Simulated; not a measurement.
Effect of biaxial strain −1.16 %, plane normal [001], relaxed out of plane on KTaO3

Consider KTaO3 in the cubic perovskite structure (space group Pm-3m, No. 221; a = 3.990 Å). Axes: x, y, z lie along the cube axes.

Perturbation: biaxial strain −1.16 %, plane normal [001], relaxed out of plane (Cartesian); in-plane vectors clamped, the third vector and the atoms free.

The values are results of r2SCAN/PAW, no spin-orbit coupling, not measurements. Settings: 8×8×8 k-points, 0.05 eV Fermi–Dirac smearing.

```csv
quantity,base,changed,shift
volume per atom,12.71 Å³,12.47 Å³,-0.24 Å³
space group,Pm-3m (No. 221),P4/mmm (No. 123),–
shortest interatomic distance,1.995 Å,1.972 Å,-0.023 Å
energy relative to the base (free energy F),0 meV/atom,+5.7 meV/atom,+5.7 meV/atom
"pressure (mean of the normal stresses, compression positive)",0.01 GPa,4.26 GPa,+4.257 GPa
band gap,2.63 eV,2.66 eV,+0.03 eV
gap character,–,"indirect, A → Γ",–
smallest direct gap,3.27 eV,3.29 eV,+0.02 eV
out-of-plane strain,–,+0.43 %,–
ratio −ε⊥/ε∥,–,0.37,–
mean in-plane stress (compression positive),–,+6.4 GPa,–
```

Cost of the whole job for the changed cell (relaxation, final SCF and bands): very roughly 30 core-seconds.

Spin-orbit coupling, missing from the scalar runs, can matter with Ta. The atoms started on their symmetric sites, where the forces vanish by symmetry, so a polar (ferroelectric) shift of Ta against O, which compressive strain favours, was not tried. No phonon test of stability was made. k-point labels follow each cell's own Brillouin zone.
